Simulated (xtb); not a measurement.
xtb 6.7.1, GFN2-xTB: Al(OMe)(nPr)2 (CC[CH2][Al]([CH2]CC)[O]C), 26 atoms. The geometry is a generated start, not checked to be a minimum at this level.

```yaml
method: GFN2-xTB
"--acc": 1 (default)
"--etemp (K)": 300 (default)
detailed input (--input): "none: ANC optimiser, Lindh (1995) Hessian, microcycle=20, maxdispl=1.0, hlow=0.01 (default)"
basis_functions: 59
valence_electrons: 54
```

```xyz
26

Al     0.0059     0.3802     0.1530
O     -1.6135     0.6418     0.3560
C     -2.9778     0.8590     0.5620
H     -3.1292     1.7766     1.1362
H     -3.4918     0.9538    -0.3985
H     -3.4131     0.0233     1.1144
C      0.8473     0.7455    -1.6434
C     -0.1608     0.7592    -2.7997
C      0.5184     1.0156    -4.1431
H      1.6179    -0.0077    -1.8478
H      1.3834     1.7033    -1.6386
H     -0.6872    -0.1987    -2.8384
H     -0.9108     1.5337    -2.6199
H      1.0301     1.9766    -4.1355
H     -0.2105     1.0211    -4.9516
H      1.2537     0.2398    -4.3508
C      1.0799    -0.3017     1.7149
C      0.4512    -1.5262     2.3952
C      1.1732    -1.8924     3.6885
H      1.1826     0.4877     2.4744
H      2.1047    -0.5444     1.4073
H     -0.5994    -1.3198     2.6162
H      0.4781    -2.3788     1.7115
H      2.2261    -2.0890     3.4937
H      0.7359    -2.7817     4.1386
H      1.1060    -1.0767     4.4056
```

The structure is relaxed from this start with --opt LEVEL for the levels crude, sloppy, loose, lax, normal, tight, vtight, extreme, once each. Up to the end of the extreme run atoms move by at most 0.50 Å along an axis.

Task: Which level is enough to come within 1 meV of the tightest end point?

Result: tight: 44 cycles against 68, ending 0.35 meV above.

| level | cycles | energy above the extreme run (meV) | gradient norm (eV/Å) |
|---|---|---|---|
| crude | 1 | 8.5 | 0.11 |
| sloppy | 1 | 8.5 | 0.11 |
| loose | 1 | 8.5 | 0.11 |
| lax | 1 | 8.5 | 0.11 |
| normal | 10 | 3.8 | 0.022 |
| tight | 44 | 0.35 | 0.0039 |
| vtight | 68 | under 0.01 | 0.0020 |
| extreme | 68 | — | 0.0020 |
